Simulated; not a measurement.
MgO under load (space group R-3m), r2SCAN, rigid bands. Condition of this run: uniaxial stress along [111] of 2 GPa (compression positive) (the target of the relaxation). Band gap 5.69 eV, N_c = 5.75e18 cm⁻³ and N_v = 1.15e20 cm⁻³ at 300 K, conductivity masses of 0.375 mₑ (electrons) and 2.01 mₑ (holes). Take k_BT = 0.02585 eV.

Q: What thermal injection velocity √(2k_BT/πm) limits a ballistic channel?

A: 8.79e6 cm/s for electrons and 3.79e6 cm/s for holes, a ratio of √(m_h/m_e) = 2.32, for dilute carriers.

Q: Find the intrinsic carrier density and the intrinsic Fermi level.

A: n_i = √(N_c N_v) exp(−E_g/2k_BT) = 2.57e19 × exp(−110.05) = 4.1e-29 cm⁻³. The level lies (k_BT/2) ln(N_v/N_c) = 39 meV from mid-gap (positive towards the conduction band). Each 0.1 eV added to the gap lowers n_i by a factor of 6.9.

Q: A film of it is 2 nm thick. Estimate the confinement energies in an infinite well.

A: ħ²π²/(2m t²) = 0.376 eV·nm²/(m/mₑ × t²) gives 251 meV for electrons and 46.8 meV for holes, so the gap would widen to about 5.99 eV. Finite barriers and nonparabolic bands lower this, and with several valleys or bands the heaviest mass along the normal sets the lowest level, not this average.

Rigid bands with the computed gap; masses take one relaxation time for all states. Spin-orbit coupling is left out.
